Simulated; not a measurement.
TiSi₂ (Cmcm, No. 63; start mp-1077503; the metastable C49 phase, ZrSi₂ type, not the stable C54 phase): equilibrium volume per atom by level of theory

No measured value is used here.

```tsv
level (code)	value (Å³/atom)
LDA	13.60
PBE	?
PBEsol	13.91
PBE-D3(BJ)	13.68
PBE-D4	13.87
```

**Question.** What belongs in the gaps?

**Answer.** 
- PBE, value (Å³/atom): 14.35

LDA, PBE, PBEsol, PBE-D3(BJ), PBE-D4: the relaxation could not lower the start's symmetry, so the cell can be a saddle point above a distorted one. The program's density-functional and Hartree–Fock values are scalar-relativistic unless marked +SOC, with PAW data made under PBE.

A start named mp-… is a Materials Project structure. C49 TiSi₂ is known from thin films, where it forms before C54.
